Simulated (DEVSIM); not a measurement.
System: Si/Ge p-n heterojunction, at 350 K.

| layer (left to right) | material | thickness (μm) | Nd (cm⁻³) | Na (cm⁻³) | τn (s) | τp (s) |
|---|---|---|---|---|---|---|
| 1 | Si | 0.0860 | - | 1.5e18 | 7.9e-7 | 7.9e-7 |
| 2 | Ge | 0.300 | 2.8e15 | - | 7.9e-7 | 7.9e-7 |

Left contact: ohmic. Right contact: ohmic. Voltage is applied to the left contact. Recombination: SRH at mid-gap, Auger. Mobility is μmin + (μ − μmin)/(1 + (N/Nref)^α).

The device is made up for the run: typed textbook-type constants, with dimensions and the other settings drawn at random. Values at 300 K; Nc and Nv go as T^1.5, mobilities as T to minus their exponent, the gap by Varshni's rule with the affinity fixed.

| parameter | Si | Ge |
|---|---|---|
| gap (eV) | 1.124 | 0.664 |
| affinity (eV) | 4.05 | 4 |
| permittivity | 11.7 | 16 |
| Nc (cm⁻³) | 2.86e19 | 1.04e19 |
| Nv (cm⁻³) | 3.1e19 | 6e18 |
| μn (cm²/Vs) | 1417 | 3900 |
| μp (cm²/Vs) | 470 | 1900 |
| μn,min | 52 | 150 |
| μp,min | 45 | 100 |
| Nref,n | 9.7e16 | 2.6e17 |
| Nref,p | 2.2e17 | 4e17 |
| αn | 0.68 | 0.56 |
| αp | 0.72 | 0.6 |
| T exponent of μn | 2.3 | 1.66 |
| T exponent of μp | 2.2 | 2.33 |
| Cn (cm⁶/s) | 2.8e-31 | 1e-31 |
| Cp (cm⁶/s) | 9.9e-32 | 1e-31 |
| Varshni α (eV/K) | 0.000473 | 0.000477 |
| Varshni β (K) | 636 | 235 |

Simulated with DEVSIM: 1D drift-diffusion, Boltzmann statistics, complete ionisation; no tunnelling, impact ionisation, image-force lowering or self-heating. Band offsets follow the typed affinities; no thermionic-emission limit at abrupt steps, no polarisation charge.

Base results: largest field in the device at zero bias (V/cm) 410000; potential step across the device at zero bias (V) 0.808; dark forward voltage at 100 A/cm² (V) 0.129.

Q: What follows from this one change: doping Nd of layer 2 2.8e+15 → 8.4e+16 cm^-3?

A: largest field in the device at zero bias little changed (410000 V/cm); potential step across the device at zero bias 0.808 → 0.910 V; dark forward voltage at 100 A/cm² 0.129 → 0.268 V.

Q: What follows from this one change: doping Na of layer 1 1.5e+18 → 1.5e+17 cm^-3?

A: largest field in the device at zero bias 410000 → 130000 V/cm; potential step across the device at zero bias 0.808 → 0.738 V; dark forward voltage at 100 A/cm² 0.129 → 0.227 V.

Q: What follows from this one change: constant mobility in place of the doping-dependent one?

A: largest field in the device at zero bias little changed (410000 V/cm); potential step across the device at zero bias little changed (0.808 V); dark forward voltage at 100 A/cm² 0.129 → 0.096 V.

Q: What follows from this one change: thickness of layer 2 0.3 → 0.1 μm?

A: largest field in the device at zero bias little changed (410000 V/cm); potential step across the device at zero bias little changed (0.808 V); dark forward voltage at 100 A/cm² 0.129 → 0.087 V.
